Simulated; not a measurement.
Band edges of LiNbO₃ (R3c) under hydrostatic pressure

Cell and atoms are relaxed with PBEsol to each stress (compression positive); bands and masses by PBEsol, rigid bands (plane waves, PAW, scalar-relativistic).

LiNbO3 is modelled in the trigonal space group R3c, hexagonal axes (No. 161), Pearson symbol hR10. Conventional cell: a = b = 5.134 Å, c = 13.825 Å, α = β = 90.00°, γ = 120.00°. Li on 6a sees 3 O at 2.052 Å and 3 O at 2.238 Å. Nb on 6a sees 3 O at 1.882 Å and 3 O at 2.116 Å (octahedral). O on 18b is surrounded by 1 Nb at 1.882 Å and 1 Nb at 2.116 Å and 1 Li at 2.052 Å and 1 Li at 2.238 Å. (Neighbours: up to the widest gap in distance over summed covalent radii, below 1.35, at either atom; cation-cation and far metal-metal contacts left out.)
(The calculation used a cell of 10 atoms; values per cell refer to that cell.)

| stress (GPa) | ln(V/V₀) (%) | gap (eV) | mean mₑ* |
|---|---|---|---|
| -2.00 | 1.86 | 3.469 | 1.75 |
| 0 | 0 | 3.498 | 1.64 |
| 5.00 | -3.99 | 3.550 | 1.38 |
| 15.00 | -10.43 | 3.631 | 1.22 |

 Masses are conductivity masses at 300 K in electron masses, harmonic means over x, y and z.

Problem. Estimate the bulk modulus from the two loads next to zero.

Solution. B ≈ −Δp/Δln V = 7.00 GPa/5.85 % = 120 GPa (PBEsol), a mean over this interval.

Problem. How fast does the gap move on either side of zero load?

Solution. Under tension, (3.469 − 3.498) eV over -2.00 GPa = 15 meV/GPa, or about -1.6 eV per unit ln V; under compression, (3.550 − 3.498) eV over 5.00 GPa = 10 meV/GPa, or about -1.3 eV per unit ln V. The two slopes part by 5 meV/GPa; gaps are resolved to about 0.01 eV, which allows 7 meV/GPa, so these rows don't tell them apart.

Masses are those of dilute carriers in rigid bands with one relaxation time, without polarons. Third decimals of gaps are kept for the arithmetic. Spin-orbit coupling is left out; it splits the top of the valence band and so changes the gap and its response. Every relaxation keeps the starting phase (space group R3c under this load), so a transition, a distortion that breaks the symmetry or fracture can't show.
